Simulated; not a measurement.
Start from PbSe in the rock salt structure (space group Fm-3m, No. 225; a = 6.218 Å). Axes: x, y, z lie along the cube axes.

Method: PBE (PAW, no SOC).

A first run, uniaxial strain ε_zz = +1.87 %, gives secant values C11 ≈ 100 GPa and C12 ≈ 12 GPa from its stress. A second run applies isotropic strain +0.93 %.

Task: What does linear elasticity predict for the bulk modulus −ΔP/(ΔV/V₀) in the second run, and what does the run give?

Result: Linear elasticity: (C11 + 2 C12)/3 = 41 GPa. The run gives 43 GPa; any difference comes from nonlinear terms at these strains and numerical noise.

Stability against distortions was not tested.
